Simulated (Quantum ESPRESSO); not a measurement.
# σxx against uniaxial strain in rock-salt HfN (space group 225): C11 (Quantum ESPRESSO, PBE)

```yaml
crystal:
  lattice:
    - [0.00000, 2.27175, 2.27175]
    - [2.23768, 0.00000, 2.27175]
    - [2.23768, 2.27175, 0.00000]
  atoms:
    - { symbol: Hf, position: [0.00000, 0.00000, 0.00000] }
    - { symbol: N, position: [0.50000, 0.50000, 0.50000] }
```

Computed with PBE, GBRV 1.5 ultrasoft (PBE) pseudopotentials (plane waves; Quantum ESPRESSO). Settings: ecutwfc = 52 Ry; ecutrho = 416 Ry; occupations = smearing; smearing = fermi-dirac; degauss = 0.0036749 Ry; potentials = {Hf: hf_pbe_v1.uspp.F.UPF, N: n_pbe_v1.2.uspp.F.UPF}; K_POINTS = automatic 24 24 24 0 0 0; conv_thr = 1e-10 Ry; mixing_beta = 0.4. The cell above is the first row's. The rows stretch one cube axis (x) by the strain ε and hold the other two. Stress is positive in tension. In all rows fractional positions and the k mesh are held.

| ε (%) | σxx (GPa) |
|---|---|
| -1.5 | ? |
| -1.0 | -6.05 |
| -0.5 | -2.86 |
| 0.0 | 0.15 |
| 0.5 | 2.99 |
| 1.0 | 5.64 |
| 1.5 | 8.12 |
| 2.0 | 10.43 |

The 7 complete rows are fitted with a parabola, σxx against ε. Least squares gives σxx = 0.151 + 5.8460·ε - 0.3538·ε². Residuals (row less fit): -0.001, 0.000, -0.001, 0.004, -0.003, -0.004, 0.002; standard error 0.004 (degrees of freedom: 4). The slope at ε = 0, 5.8460 GPa per cent, gives C11 ≈ 100 × 5.8460 = 585 GPa, for the static lattice.

**Question.** Predict the withheld σxx at ε = -1.5 from the fit, and compare with the calculation.

**Answer.** σxx = 0.151 + 5.8460 × (-1.5) - 0.3538 × (-1.5)² = -9.414 GPa. The calculation gives -9.43 GPa, 0.016 GPa below the prediction (0.1 % of the range of σxx in the table). The row lies outside the fitted rows, so this is an extrapolation. From the scatter of the fitted rows alone, a prediction at this place has a standard error of 0.007 GPa, so the miss is 2.4 times that.

Carrying the step between the two nearest rows on in a straight line would have given -9.24, off by 0.19; series whose last step already gives the withheld value aren't shown. The reference cell has the volume at which an earlier scan in this program and functional put its minimum by a fit. The runs keep the symmetry of the cell, so they don't test it for distortions. The unstrained cell stands at a pressure of -0.15 GPa, and the constants belong to that pressure. By symmetry this strain leaves no force on the atoms; the largest in the rows is 0.000 eV/Å. Spin-orbit coupling is off. Without a gap such slopes are sensitive to mesh and smearing. Cutoffs and mesh are single choices, not tested for convergence of this quantity. Series with a scatter that would blur these digits, or in which a gap closes, are not shown. Strain series were run only where this level's volume lies within 10 % of a first guess from the measured size.
